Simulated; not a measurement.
**Pressure series in WS2**

Base system: WS2 in the 2H-MoS2 type structure (space group P6_3/mmc, No. 194; a = 3.115 Å, c = 11.773 Å; layered, stacked along the Cartesian z axis).

Cell and atoms are relaxed at each pressure.

The values are results of PBEsol-D3(BJ) (PAW, no spin-orbit coupling), not measurements.

Only one of these keeps a band gap. Which?
A. pressure 30 GPa
B. pressure 18 GPa
C. pressure 45 GPa
D. pressure −2 GPa

D, pressure −2 GPa. Computed: pressure 30 GPa: zero; pressure −2 GPa: 0.81 eV; pressure 18 GPa: zero; pressure 45 GPa: zero

The mesh was chosen for an insulator and is coarse for the gapless case. Spin-orbit coupling, missing from the scalar runs, can matter with W. Load acts through the strain it causes; cell and atoms are relaxed under it. Stability against distortions was not tested. Competing high-pressure phases were not computed. The final runs are not spin-polarised. The zero or small gap of WS2 under pressure 30 GPa, WS2 under pressure 18 GPa and WS2 under pressure 45 GPa can change with the level of theory.
